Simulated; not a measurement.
An input (PBE (PAW, without spin-orbit coupling)):

Input:
```yaml
crystal:
  lattice:
    - [4.5331050115, -0.0076855276, 0.0357150988]
    - [-2.2732083679, 3.9523350973, -0.0452640406]
    - [0.04703873, -0.0416798874, 5.9018720488]
  atoms:
    - { symbol: Te, position: [0.268112969, 0, 0.3333333333] }
    - { symbol: Te, position: [0, 0.268112969, 0.6666666667] }
    - { symbol: Te, position: [0.731887031, 0.731887031, 0] }
basis: { ecutwfc: 420, ecutrho_ratio: 4, xc_grid: 2, fft_grid_basis: typed }
kpoints: { mp_grid: { grid: [9, 9, 6] } }
hamiltonian:
  xc: pbe
  dispersion: none
  pseudopotentials: { kind: paw }
scf: { occupations: { method: fermi_dirac, width: 0.05 }, convergence: { dr2_threshold: 0.0000000003 } }
relax: { f_tol: 0.005, max_steps: 50 }
output: { forces: true, stress: true }
checkpoint: { write: state.ck, write_every: 1000 }
```

**Question.** Which symmetry and how many k-points will the program report, and about how many plane waves at Γ?

**Answer.** Space group P1 (ITA 1) with 1 operations, k-points 244 of 486, and 2081 plane waves at Γ.

The cells carry an imposed strain or load. No phonon test of stability was made. The cell was made from Te (space group P3_121, No. 152; made of chains) by this change: strain tensor (xx, yy, zz, yz, xz, xy) = (+0.27, +0.85, −0.88, −0.70, +0.79, −0.17) %. No dispersion term is included, though the crystal is made of layers, chains or molecules, so its spacings can come out too wide.
